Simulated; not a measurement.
**What pressure 15 GPa does to ZnInGaO4**

Consider ZnInGaO4 (space group R3m, No. 160; a = 3.315 Å, c = 25.751 Å (hexagonal axes)). This is an ordered model cell, with Ga and Zn in separate layers; in the real crystal they share one kind of site at random.

Now apply this change: cell and atoms relaxed at a pressure of 15 GPa.

All numbers come from PBEsol (PAW, no SOC). k-mesh 12×12×12 (Γ-centred); smearing 0.05 eV (Fermi–Dirac).

```json
[
 {"quantity": "volume per atom", "base": "11.67 Å³", "changed": "10.84 Å³", "shift": "-0.83 Å³"},
 {"quantity": "density", "base": "6.38 g/cm³", "changed": "6.87 g/cm³", "shift": "+0.49 g/cm³"},
 {"quantity": "c/a ratio", "base": "7.769", "changed": "7.754", "shift": "-0.0144"},
 {"quantity": "shortest interatomic distance", "base": "1.914 Å", "changed": "1.868 Å", "shift": "-0.046 Å"},
 {"quantity": "enthalpy H = E + PV relative to the base's energy", "base": "–", "changed": "+1.05 eV/atom", "shift": "–"},
 {"quantity": "band gap", "base": "1.17 eV", "changed": "1.46 eV", "shift": "+0.29 eV"},
 {"quantity": "gap character", "base": "direct at Γ", "changed": "direct at Γ", "shift": "–"},
 {"quantity": "mean gap deformation potential ΔEg/Δln V", "base": "–", "changed": "-3.9 eV", "shift": "–"},
 {"quantity": "width of the top valence band", "base": "0.50 eV", "changed": "0.61 eV", "shift": "+0.11 eV"},
 {"quantity": "electron mass", "base": "0.18 mₑ along c, 0.19 mₑ across (at Γ)", "changed": "0.22 mₑ (at Γ)", "shift": "–"},
 {"quantity": "valence-band top at Γ (three highest levels, from the VBM)", "base": "0.00, 0.00, -0.57 eV", "changed": "0.00, 0.00, -0.71 eV", "shift": "–"}
]
```

Final structure:

```
ZnInGaO4
1.0
    1.61801     0.93416     8.36432
   -1.61801     0.93416     8.36432
    0.00000    -1.86832     8.36432
In Ga Zn O
1 1 1 4
Direct
  0.99736   0.99736   0.99736
  0.21266   0.21266   0.21266
  0.78143   0.78143   0.78143
  0.13566   0.13566   0.13566
  0.87885   0.87885   0.87885
  0.28866   0.28866   0.28866
  0.70537   0.70537   0.70537
```

Load acts through the strain it causes; cell and atoms are relaxed under it. Effective masses come from finite differences of ±0.01 Å⁻¹. Whether these cells are dynamically stable was not tested. Competing high-pressure phases were not computed.
